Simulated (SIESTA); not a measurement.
**Short convergence ladders for the (100) slab of SnO2 (cut from a parent of space group no. 136; 6 atoms in the cell)**

```
CELL_PARAMETERS angstrom
      4.72578     0.00000     0.00000
      0.00000     3.18043     0.00000
      0.00000     0.00000    18.18709
ATOMIC_POSITIONS crystal
  Sn 0.00000 0.00000 0.56496
  Sn 0.50000 0.50000 0.43504
  O  0.30700 0.00000 0.38489
  O  0.19300 0.50000 0.51481
  O  0.80700 0.50000 0.61511
  O  0.69300 0.00000 0.48519
```

Base method: GGA PBE, numerical atomic orbitals TZP, PseudoDojo PBE standard norm-conserving potentials (rewritten from UPF to PSML) (SIESTA).

Base settings: XC.functional = GGA; XC.authors = PBE; potentials = PseudoDojo PBE standard; PAO.BasisSize = TZP; PAO.EnergyShift = 0.01 Ry; MeshCutoff = 300 Ry; kgrid.MonkhorstPack = 3 4 1; OccupationFunction = FD; ElectronicTemperature = 116.05 K; MaxSCFIterations = 150.

**The vacuum**

The mesh stays at the base's, so the ladder's end is converged at best in this setting alone.

Only quantities that move along the ladder and can be compared are tabulated; forces are left out, as grid noise moves with the cell; the gap is left out on so coarse a mesh.

```csv
vacuum between outermost atoms (Å),free energy less the last step's (meV/atom)
3.0,-42.85
4.0,-9.57
5.0,-0.51
6.0,-0.16
7.0,-0.05
8.0,-0.01
10.0,0.00
12.0,-0.01
14.0,-0.01
17.0,0.04
20.0,-0.01
25.0,0.00
30.0,0.00
```

Smallest vacuum between outermost atoms (Å) that holds the free energy within 1 meV/atom of the last step, with all finer ones: 5.0; the step before is off by 9.6 meV/atom.

**The k-point mesh**

Only quantities that move along the ladder and can be compared are tabulated.

| kgrid.MonkhorstPack | free energy less the last step's (meV/atom) | largest difference of a force vector from the last step's (eV/Å) | gap on the mesh (eV) |
|---|---|---|---|
| 2 2 1 | 123.35 | 0.362 | 1.565 |
| 2 3 1 | 19.02 | 0.068 | 1.465 |
| 3 4 1 | 3.82 | 0.006 | 1.509 |
| 3 5 1 | 1.10 | 0.003 | 1.502 |
| 4 6 1 | 0.27 | 0.000 | 1.470 |
| 5 7 1 | 0.08 | 0.000 | 1.483 |
| 5 8 1 | 0.04 | 0.000 | 1.484 |
| 6 9 1 | 0.01 | 0.000 | 1.470 |
| 7 10 1 | 0.01 | 0.000 | 1.476 |
| 8 12 1 | 0.00 | 0.000 | 1.470 |
| 10 14 1 | 0.00 | 0.000 | 1.475 |
| 11 17 1 | 0.00 | 0.000 | 1.474 |
| 13 19 1 | 0.00 | 0.000 | 1.471 |

Coarsest kgrid.MonkhorstPack that holds the free energy within 2 meV/atom of the last step, with all finer ones: 3 5 1; the step before is off by 3.8 meV/atom.

Coarsest kgrid.MonkhorstPack that holds the forces within 0.005 eV/Å of the last step, with all finer ones: 3 5 1; the step before is off by 0.006 eV/Å.

The gap on the mesh jumps up and down from mesh to mesh; it is no smooth measure of convergence.

**The cutoff of the real-space grid**

The mesh stays at the base's, so the ladder's end is converged at best in this setting alone.

Only quantities that move along the ladder and can be compared are tabulated; the gap is left out on so coarse a mesh.

| MeshCutoff | free energy less the last step's (meV/atom) | largest difference of a force vector from the last step's (eV/Å) |
|---|---|---|
| 150 Ry (157 Ry used) | -0.93 | 0.034 |
| 180 Ry (188 Ry used) | -0.44 | 0.033 |
| 210 Ry (214 Ry used) | -0.09 | 0.012 |
| 255 Ry (271 Ry used) | -0.01 | 0.005 |
| 300 Ry (308 Ry used) | 0.09 | 0.003 |
| 360 Ry (361 Ry used) | 0.06 | 0.005 |
| 450 Ry (481 Ry used) | 0.01 | 0.007 |
| 600 Ry (609 Ry used) | 0.00 | 0.000 |

Coarsest MeshCutoff that holds the forces within 0.02 eV/Å of the last step, with all finer ones: 210 Ry (214 Ry used); the step before is off by 0.033 eV/Å.

Coarsest MeshCutoff that holds the free energy within 0.5 meV/atom of the last step, with all finer ones: 180 Ry (188 Ry used); the step before is off by 0.93 meV/atom.

On the base run: the starting cell has typed, rounded lattice constants, without a prior relaxation at this level. The slab is cut from that crystal, and its faces are unrelaxed. Its lattice was rescaled by up to half a per cent. Spin polarisation is off, though cut faces can carry moments; a gap of a slab can lie between surface states. Values carry the incompleteness of an atom-centred basis. In the base run, forces exceed 1 eV/Å.
